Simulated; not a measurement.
Step 5 of a relaxation of a melt-quenched model of amorphous Ta₂₀Si₇N₂₃Cu. It is a model cell: composition and starting density were chosen by hand, and all elements were melted together.

```xyz
51
Lattice="8.6285 0.0000 0.0000 0.0000 8.6285 0.0000 0.0000 0.0000 8.6285" Properties=species:S:1:pos:R:3 pbc="T T T"
Ta     5.8849     1.6031     5.0649
Ta     2.0800     3.0742     4.0901
Ta     0.8442     1.7939     0.7085
Ta     6.7274     2.4245     2.3373
Ta     0.4213     0.4551     3.2550
Ta     2.1945     6.0052     3.8553
Ta     5.6012     7.2566     5.7631
Ta     4.9440     6.3259     0.2857
Ta    -0.0260     7.2598     5.5625
Ta     6.1876     4.3751     6.6815
Ta     3.6694     3.7732     1.0229
Ta     7.3435     5.2407     3.5088
Ta     3.9914     0.8545     2.9456
Ta     3.6115     3.0206     6.6078
Ta     1.3650     4.4281     7.6376
Ta     6.3698     7.8462     2.3419
Ta     8.7143     1.6415     5.9967
Ta     3.9012     0.7611     8.6084
Ta     6.6141     0.6056     8.0890
Ta     2.9529     6.7020     6.7728
Si     7.6874     3.0665     8.0924
Si     2.3081     6.9200     1.4400
Si     2.3670     0.4388     5.3721
Si     1.4798     0.0092     7.5149
Si     0.1387     4.0229     1.6927
Si     4.3430     4.4212     4.5312
Si     7.5653     5.7477     0.3991
N      3.9265     7.8623     1.5264
N      2.2063     8.0268     3.9488
N      3.6025     1.6747     4.8788
N      5.9586     3.7823     4.1709
N      2.5855     2.5921     8.4402
N      7.5763     0.6554     1.4788
N      5.3917     8.4253     4.0977
N      7.0670     5.8611     5.5379
N      3.3961     4.3757     3.0122
N      5.1531     1.7363     7.1149
N      2.0098     1.6496     2.4794
N      8.0470     7.2910     3.5787
N      4.7609     7.8385     7.4872
N      4.8252     4.2940     8.1309
N      2.7626     5.7880     0.1035
N      1.2477     5.7742     6.0259
N      3.9857     6.1426     4.9228
N      6.2104     5.7863     1.8483
N      1.5249     3.1186     6.0353
N      7.7704     1.8057     4.0748
N      4.8369     2.1430     1.4891
N      0.7032     4.5773     3.3806
N      7.1348     0.0901     6.1574
Cu     0.2367     7.6843     0.6249
```

Calculation: PBE, scalar-relativistic without spin-orbit coupling (plane waves to 420 eV, PAW). Sampling: one k-point at (1/4, 1/4, 1/4); Fermi-Dirac width 0.1 eV; no spin polarisation.

Q: What forces act on the atoms?

A: 
| atom | Fx | Fy | Fz |
|---|---|---|---|
| Ta1 | 0.03 | 0.14 | 0.02 |
| Ta2 | 0.02 | -0.03 | -0.04 |
| Ta3 | 0.02 | 0.11 | 0.07 |
| Ta4 | 0.08 | -0.04 | 0.00 |
| Ta5 | 0.12 | 0.12 | -0.15 |
| Ta6 | -0.05 | -0.11 | -0.01 |
| Ta7 | 0.10 | -0.24 | -0.13 |
| Ta8 | 0.11 | -0.16 | -0.15 |
| Ta9 | -0.08 | -0.04 | 0.08 |
| Ta10 | 0.02 | -0.05 | 0.29 |
| Ta11 | -0.11 | 0.08 | -0.06 |
| Ta12 | -0.02 | -0.11 | -0.06 |
| Ta13 | -0.07 | -0.03 | -0.15 |
| Ta14 | 0.08 | 0.07 | -0.01 |
| Ta15 | 0.02 | -0.07 | -0.12 |
| Ta16 | 0.16 | 0.20 | -0.02 |
| Ta17 | 0.03 | 0.05 | 0.07 |
| Ta18 | -0.10 | -0.07 | 0.06 |
| Ta19 | -0.08 | -0.12 | -0.04 |
| Ta20 | 0.02 | -0.01 | -0.01 |
| Si21 | -0.01 | -0.11 | -0.06 |
| Si22 | 0.05 | 0.09 | 0.03 |
| Si23 | 0.08 | -0.04 | -0.01 |
| Si24 | -0.02 | 0.10 | -0.02 |
| Si25 | 0.02 | -0.04 | 0.15 |
| Si26 | 0.09 | -0.02 | 0.09 |
| Si27 | -0.04 | 0.10 | -0.05 |
| N28 | -0.17 | -0.01 | 0.07 |
| N29 | -0.08 | 0.13 | 0.14 |
| N30 | 0.01 | -0.02 | -0.11 |
| N31 | 0.05 | -0.02 | -0.03 |
| N32 | -0.06 | -0.02 | 0.04 |
| N33 | 0.11 | -0.12 | -0.14 |
| N34 | -0.01 | 0.02 | -0.16 |
| N35 | -0.14 | 0.06 | 0.06 |
| N36 | -0.01 | 0.00 | 0.00 |
| N37 | -0.01 | 0.07 | 0.11 |
| N38 | -0.03 | 0.01 | -0.02 |
| N39 | 0.00 | -0.03 | -0.07 |
| N40 | 0.07 | 0.07 | 0.16 |
| N41 | 0.07 | 0.00 | -0.07 |
| N42 | 0.06 | 0.02 | 0.03 |
| N43 | -0.04 | 0.00 | 0.00 |
| N44 | -0.04 | 0.12 | -0.02 |
| N45 | -0.03 | 0.00 | 0.10 |
| N46 | 0.06 | 0.08 | 0.02 |
| N47 | -0.23 | 0.09 | -0.08 |
| N48 | 0.03 | -0.06 | -0.01 |
| N49 | -0.03 | -0.04 | -0.02 |
| N50 | 0.02 | -0.04 | 0.15 |
| Cu51 | -0.07 | -0.06 | 0.10 |
(forces in eV/Å)
